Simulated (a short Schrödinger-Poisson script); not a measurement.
**Symmetric double-gate stack, SiO2 on p-type GaAs**

Stack: symmetric double-gate stack, SiO2 on p-type GaAs, at 77 K.

```tsv
layer	material	thickness (nm)	Na (cm⁻³)
1	SiO2	3.3	-
2	GaAs	8	4e16
3	SiO2	3.3	-
```

Constants are typed, rounded textbook-type inputs, not results; the design itself was drawn at random and stands for no fabricated device. SiO2: permittivity 3.9, conduction-band edge (eV) 3.17, gap (eV) 9, electron mass (mₑ) 0.5. GaAs: permittivity 12.9, conduction-band edge (eV) 0, gap (eV) 1.424, Nv at 300 K (cm⁻³) 9e18.

Channel valleys (confinement mass, in-plane density-of-states mass, number): Γ 0.067, 0.067, 1. At the gates, both at one voltage, the conduction-band edge of layer 1 lies 3.37 eV − eVg above the Fermi level of the channel. Gaps are held at their typed values at every temperature. Mesh 0.03 nm at interfaces.

From a short Schrödinger-Poisson script (our own, NumPy): 1D Poisson equation in equilibrium, electrons quantum, Hartree (BenDaniel-Duke, 12 states a valley, the channel's in-plane mass for all, wave functions ending at the dielectric), parabolic valleys, classical holes, full ionisation, no traps, pinning or gate leakage.

```csv
Vg (V),electrons (cm⁻²),C (μF/cm²),Γ E0 (meV),Γ E1 (meV)
0.3,1.14e11,0.945,1.1,263.7
0.45,1.24e12,1.25,-44.3,214.3
0.6,2.41e12,1.25,-86.0,168.6
0.75,3.57e12,1.25,-127.7,122.8
0.9,4.74e12,1.25,-169.5,77.1
1.05,5.91e12,1.25,-211.3,31.5
1.2,7.17e12,1.46,-246.6,-7.6
1.35,8.56e12,1.50,-270.7,-35.0
1.5,9.96e12,1.50,-294.1,-61.7
1.65,1.14e13,1.50,-317.5,-88.4
1.8,1.28e13,1.50,-341.0,-115.0
1.95,1.42e13,1.50,-364.5,-141.7
2.1,1.56e13,1.50,-388.0,-168.4
2.25,1.70e13,1.50,-411.6,-195.1
2.4,1.84e13,1.50,-435.3,-221.7
```

Gate voltages with under 1e6 electrons/cm² are left out.

Subbands count from the Fermi level. The capacitance is that of both gates.

Above a few 1e12 electrons/cm² a light Γ valley is non-parabolic and upper valleys begin to fill, which the model leaves out.
